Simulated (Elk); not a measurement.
Worked example: self-consistent single point of Bi₃Au (Pm-3m, 4 atoms in the cell) in Elk.

Method: Elk with PBEsol, all-electron FP-LAPW, Elk's shipped species files, APW+lo basis with extra local orbitals.

The change in words: lattice scaled by 0.98. Reference geometry:
```
Bi3Au
1.0
    4.82641     0.00000     0.00000
    0.00000     4.82641     0.00000
    0.00000     0.00000     4.82641
Bi Au
3 1
Direct
  0.00000   0.50000   0.50000
  0.50000   0.00000   0.50000
  0.50000   0.50000   0.00000
  0.00000   0.00000   0.00000
```

Reference input (self-consistent single point, DFT, PBEsol, all-electron FP-LAPW, Elk's shipped species files, APW+lo basis with extra local orbitals): xctype = 22; rgkmax = 8; swidth = 0.00367493 Ha; ngridk = 5 5 5; tforce = true; gmaxvr = 18 1/bohr; lmaxapw = 10; lmaxo = 8; nxlo = 2; lorbcnd = true; lradstp = 2; nrmtscf = 2. This run's input differs from it in these lines:

```diff
@@ -43,5 +43,5 @@
 avec
-    9.1205930652    0.0000000000    0.0000000000
-    0.0000000000    9.1205930652    0.0000000000
-    0.0000000000    0.0000000000    9.1205930652
+    8.9381815818    0.0000000000    0.0000000000
+    0.0000000000    8.9381815818    0.0000000000
+    0.0000000000    0.0000000000    8.9381815818
```

Output (repeated stretches shortened):

```
│ Self-consistent loop started │
│ Loop number : 1 │
 total energy                :     -83798.4942680
│ Loop number : 2 │
 total energy                :     -83799.9019810
RMS change in Kohn-Sham potential (target) :   0.1183470151     (  0.1000000000E-05)
Absolute change in total energy (target)   :    1.407712999     (  0.1000000000E-03)
│ Loop number : 3 │
 total energy                :     -83813.5504595
RMS change in Kohn-Sham potential (target) :   0.9876401718E-01 (  0.1000000000E-05)
Absolute change in total energy (target)   :    14.00040678     (  0.1000000000E-03)
│ Loop number : 4 │
   [... lines left out ...]
Absolute change in total energy (target)   :   0.8783952071E-03 (  0.1000000000E-03)
│ Loop number : 22 │
 total energy                :     -83770.2289422
RMS change in Kohn-Sham potential (target) :   0.2415555286E-06 (  0.1000000000E-05)
Absolute change in total energy (target)   :   0.2606019698E-03 (  0.1000000000E-03)
│ Loop number : 23 │
 total energy                :     -83770.2289128
RMS change in Kohn-Sham potential (target) :   0.4528306556E-07 (  0.1000000000E-05)
Absolute change in total energy (target)   :   0.9450211655E-04 (  0.1000000000E-03)
Convergence targets achieved

│ Loop number : 24 │

Energies :
 Fermi                       :     0.297360598646
 total energy                :     -83770.2288986

Density of states at Fermi energy :    66.33828080
 (states/Hartree/unit cell)

Estimated indirect band gap :   0.6077805202E-02
 from k-point      9 to k-point      5
Estimated direct band gap   :   0.2039318492E-01
 at k-point      9

Charges :
 core                        :    252.0000000
 valence                     :    76.00000000
 interstitial                :    6.389576583
 muffin-tins (core leakage)
  species :    1 (Bi)
   atom    1                 :    81.16057017     (  0.6773854530E-03)
   atom    2                 :    81.16057017     (  0.6773854530E-03)
   atom    3                 :    81.16057017     (  0.6773854530E-03)
  species :    2 (Au)
   [... lines left out ...]
   total force               :    -0.00000000   -0.00000000    0.00000000
   total magnitude           :     0.00000000
 species :    2 (Au)
  atom :    1
   Hellmann-Feynman          :    -0.00000000    0.00000000    0.00000000
   IBS                       :     0.00000000    0.00000000    0.00000000
   total force               :    -0.00000000    0.00000000    0.00000000
   total magnitude           :     0.00000000
```

The run converged in 24 iterations. The count includes the last loop, which Elk runs after its targets are met. Against the reference run the free energy falls by 8.0 meV/atom.

The starting cell comes from a database of computed structures (which also holds hypothetical and non-ambient phases and stackings), without a prior relaxation at this level. For this run, on top of that: lattice scaled by 0.98. Spin-orbit coupling is off. Values depend on the basis (sphere radii, cutoffs, local orbitals), which need not be converged. The log's line on a gap gives a spacing of levels on this mesh, which the program prints for metals too.
